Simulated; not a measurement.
The parent structure is MoSi2 (space group I4/mmm, No. 139).

```xyz
3
Lattice="-1.6011 1.6011 3.9097 1.6011 -1.6011 3.9097 1.6011 1.6011 -3.9097" Properties=species:S:1:pos:R:3 pbc="T T T"
Mo     0.0000     0.0000     0.0000
Si     0.0000     0.0000     2.6219
Si     0.0000     0.0000     5.1976
```

Level of theory: r2SCAN, spin-orbit coupling left out, earlier PAW set.

Base values:

| Property | Result |
|---|---|
| Lattice parameter a | 3.202 Å |
| c/a ratio | 2.442 |

One thing is altered: cell and atoms relaxed at a pressure of 10 GPa.

Task: What happens to the lattice parameter a and c/a ratio?

Result: The lattice parameter a shrinks by 0.048 Å, from 3.202 Å to 3.154 Å; the c/a ratio goes up by 0.008 (2.442 → 2.450).

Both cells are metallic and were run on a Γ-centred 14×14×14 k-mesh. Load acts through the strain it causes; cell and atoms are relaxed under it. Whether these cells are dynamically stable was not tested. No other phases were tried under pressure. All final runs are without spin polarisation.
